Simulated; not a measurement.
## Effective masses and thermopower of SiC (F-43m)

Consider the following.

```yaml
crystal:
  lattice:
    - [0.00000, 2.17816, 2.17816]
    - [2.17816, 0.00000, 2.17816]
    - [2.17816, 2.17816, 0.00000]
  atoms:
    - { symbol: Si, position: [0.25000, 0.25000, 0.25000] }
    - { symbol: C, position: [0.00000, 0.00000, 0.00000] }
```

The numbers are results of r2SCAN with spin-orbit coupling, rigid bands (plane waves, PAW), not measurements. How the cell was made: cell and atoms relaxed with r2SCAN.

```yaml
band_gap: 1.71 eV
electron conductivity mass (300 K, dilute): 0.30 mₑ
hole conductivity mass (300 K, dilute): 0.68 mₑ
effective density of states N_c (300 K): 1.5e19 cm⁻³
effective density of states N_v (300 K): 1.3e20 cm⁻³
density_of_states_mass_electrons: 0.69 mₑ
density_of_states_mass_holes: 3.0 mₑ
Seebeck coefficient, n-type 1e19 cm⁻³, 300 K: -248 μV/K
best n-type power factor at 300 K for τ = 10 fs (best axis; densities from 1e16 to 1e21 cm⁻³ tried, whether or not they can be reached): 7.6 μW/(cm·K²) at 3e19 cm⁻³
Seebeck coefficient, p-type 1e19 cm⁻³, 300 K: 439 μV/K
best p-type power factor at 300 K for τ = 10 fs (best axis; densities from 1e16 to 1e21 cm⁻³ tried, whether or not they can be reached): 30 μW/(cm·K²) at 3e20 cm⁻³
```

Rigid bands; masses and Seebeck coefficients take one relaxation time τ for all states and one kind of carrier; polarons and phonon drag are left out.
